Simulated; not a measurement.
```yaml
crystal:
  lattice:
    - [0.00000, 3.54621, 3.54621]
    - [3.54621, 0.00000, 3.54621]
    - [3.54621, 3.54621, 0.00000]
  atoms:
    - { symbol: K, position: [0.00000, 0.00000, 0.00000] }
    - { symbol: I, position: [0.50000, 0.50000, 0.50000] }
```

Q: List the harmonic phonon frequencies (cm⁻¹; finite displacements on a 3×3×3 mesh, r2SCAN functional, plane-wave PAW, k mesh 6×6×6) at q = (0.000, 0.333, 0.333), (0.000, 0.000, 0.333), (0.000, 0.000, 0.000), in fractions of this cell's reciprocal vectors. At Γ leave out the LO-TO shift.

A: 
- (0.000, 0.333, 0.333): 27, 27, 64, 103, 103, 108
- (0.000, 0.000, 0.333): 44, 44, 56, 94, 94, 131
- (0.000, 0.000, 0.000): 0, 0, 0, 101, 101, 101
